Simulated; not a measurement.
A computed series for FeAs2: pressure series

Base system: FeAs2 (space group Pnnm, No. 58; a = 5.2436 Å, b = 5.9061 Å, c = 2.8408 Å; non-magnetic).

Cell and atoms are relaxed at each pressure.

Level of theory: PBEsol, no spin-orbit coupling.

Two rows of this table had their results exchanged by mistake.

| pressure | volume per atom (Å³) | shortest distance (Å) | band gap |
|---|---|---|---|
| pressure −2 GPa | 14.86 | 2.337 | 0.24 eV |
| pressure −1 GPa | 14.76 | 2.332 | 0.24 eV |
| pressure 0.3 GPa | 14.63 | 2.325 | 0.25 eV |
| pressure 0.7 GPa | 14.23 | 2.304 | 0.26 eV |
| pressure 1.5 GPa | 14.53 | 2.320 | 0.25 eV |
| pressure 3 GPa | 14.40 | 2.313 | 0.25 eV |
| pressure 5 GPa | 14.60 | 2.323 | 0.25 eV |
| pressure 7.5 GPa | 14.04 | 2.293 | 0.26 eV |
| pressure 10 GPa | 13.87 | 2.284 | 0.26 eV |

**Question.** Which two?

**Answer.** The rows for pressure 0.7 GPa and pressure 5 GPa: the volume has to fall steadily with pressure, so 14.60 Å³ belongs to pressure 0.7 GPa and 14.23 Å³ to pressure 5 GPa.

Load acts through the strain it causes; cell and atoms are relaxed under it. Stability against distortions was not tested. Competing high-pressure phases were not computed. Seeded moments were not kept for the base. All final runs are without spin polarisation. The zero or small gap of FeAs2 can change with the level of theory.
